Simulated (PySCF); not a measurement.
PySCF 2.14.0, BP86/def2-svp, df: Ga(Me)2(OH)(HOMe) (CO.[CH3][Ga]([CH3])[OH]), 17 atoms. The geometry is a generated start, not checked to be a minimum at this level.

```yaml
task: energy
method: bp86
basis: def2-svp
two_electron_scheme: density fitting
mol.max_memory: 3000 MB
mf.max_cycle: 100
mf.init_guess: minao (default)
mf.DIIS: CDIIS (default)
mf.conv_tol: 1e-09 (default)
mf.grids.level: 3 (default)
basis_functions: 157
grid_points: 199312
```

```xyz
17

Ga     0.2194     0.2406     0.7926
C      1.5162     1.8034     0.6146
H      2.2723     1.6034    -0.1456
H      2.0421     1.9944     1.5508
H      0.9916     2.7216     0.3419
C      0.6721    -1.7136     1.1697
H      1.0078    -1.8494     2.1999
H      1.4731    -2.0631     0.5188
H     -0.1986    -2.3551     1.0181
O     -1.4628     0.7467     1.1235
H     -1.9749     0.6805     1.9197
C     -1.2099    -0.6255    -1.9926
O     -0.3156     0.2831    -1.3675
H     -2.1686    -0.6631    -1.4699
H     -0.7455    -1.6097    -1.9521
H     -1.3652    -0.3358    -3.0362
H     -0.7537     1.1415    -1.2859
```

One run each on 2 threads, 1 BLAS thread. Values of diis_space tried: 3, 5, 8 (default), 12, 20.

Predict the course of the Fock builds along this series.

Fewest Fock builds, within one of each other: 8 (default) with 14, 12 with 13, 20 with 13. The count rises to 23 at 3. All converge to one solution.

```csv
diis_space,Fock builds,end
3,23,same solution
5,15,same solution
8 (default),14,same solution
12,13,same solution
20,13,same solution
```
